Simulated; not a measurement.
Reference: TlBr (Pm-3m), r2SCAN+D4 with spin-orbit coupling, rigid bands (plane waves, PAW); axes and stresses refer to this cell.

```
TlBr
1.0
    3.99142     0.00000     0.00000
    0.00000     3.99142     0.00000
    0.00000     0.00000     3.99142
Tl Br
1 1
Cartesian
  0.00000   0.00000   0.00000
  1.99571   1.99571   1.99571
```

The band gap comes out as 1.62 eV and the Seebeck coefficient, p-type 1e19 cm⁻³ is 282 μV/K. The hole conductivity mass is 0.46 mₑ.

```tsv
Change	band gap	Seebeck coefficient, p-type 1e19 cm⁻³	hole conductivity mass
biaxial stress xx = yy = -2 GPa (compression positive)	1.91 eV	[?]	0.68 mₑ
hydrostatic pressure 10 GPa	[?]	213 μV/K	0.24 mₑ
hydrostatic pressure 2 GPa	[?]	258 μV/K	0.37 mₑ
hydrostatic pressure 5 GPa	0.85 eV	238 μV/K	0.30 mₑ
uniaxial stress along [110] of -1 GPa (compression positive)	[?]	270 μV/K	0.46 mₑ
uniaxial stress zz = -1 GPa (compression positive)	1.57 eV	216 μV/K	0.46 mₑ
```

Question: Some entries are withheld; supply them.

Answer: 
- biaxial stress xx = yy = -2 GPa (compression positive), Seebeck coefficient, p-type 1e19 cm⁻³: 306 μV/K
- hydrostatic pressure 10 GPa, band gap: 0.30 eV
- hydrostatic pressure 2 GPa, band gap: 1.24 eV
- uniaxial stress along [110] of -1 GPa (compression positive), band gap: 1.60 eV

Masses are for dilute carriers at 300 K, harmonic means over directions unless an axis is named. Seebeck coefficients are for the stated density at 300 K, with one relaxation time for all states and whether or not that doping can be reached. Stresses and pressures are the targets of the relaxation.  The structure type is held under load, also where the real crystal would transform.
